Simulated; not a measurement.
**LaRu2, response to strain**

Start from LaRu$_{2}$ in the cubic Laves (MgCu2 type) structure (space group Fd-3m, No. 227).

```
LaRu2
1.0
    0.00000     3.80030     3.80030
    3.80030     0.00000     3.80030
    3.80030     3.80030     0.00000
La Ru
2 4
Direct
  0.25000   0.25000   0.25000
  0.00000   0.00000   0.00000
  0.62500   0.62500   0.12500
  0.62500   0.12500   0.62500
  0.62500   0.62500   0.62500
  0.12500   0.62500   0.62500
```

Cartesian axes are those of the cell as printed.

Strains are applied to the cell and any free atomic positions relax; under biaxial strain the out-of-plane vector relaxes too.

Method: PBEsol/PAW, no SOC.

Notes on the quantities. energy relative to the base: free energy F; pressure: mean of the normal stresses, compression positive.

```tsv
case	energy relative to the base	space group	pressure	volume per atom
base	0 meV/atom	Fd-3m (No. 227)	0.0 GPa	18.29 Å³
biaxial strain +2.07 %, plane normal [001], relaxed out of plane	-0.8 meV/atom	I4_1/amd (No. 141)	0.1 GPa	18.29 Å³
biaxial strain −2.91 %, plane normal [111], relaxed out of plane	+9.0 meV/atom	R-3m (No. 166)	2.2 GPa	18.09 Å³
isotropic strain +0.77 %	+4.8 meV/atom	Fd-3m (No. 227)	-3.5 GPa	18.72 Å³
isotropic strain +1.62 %	+20 meV/atom	Fd-3m (No. 227)	-7.0 GPa	19.20 Å³
```

Without a gap, meshes like the base's 11×11×11 leave anisotropic stresses uncertain by several tenths of a GPa, and small strain energies with them. No phonon test of stability was made. The final runs are not spin-polarised. Under biaxial strain +2.07 %, plane normal [001], relaxed out of plane the cell ends slightly below the base's energy and with in-plane stress of the wrong sign, but both are within the uncertainty of the mesh. The cubic cell is thus very soft or unstable against this tetragonal strain, and these runs can't tell which.
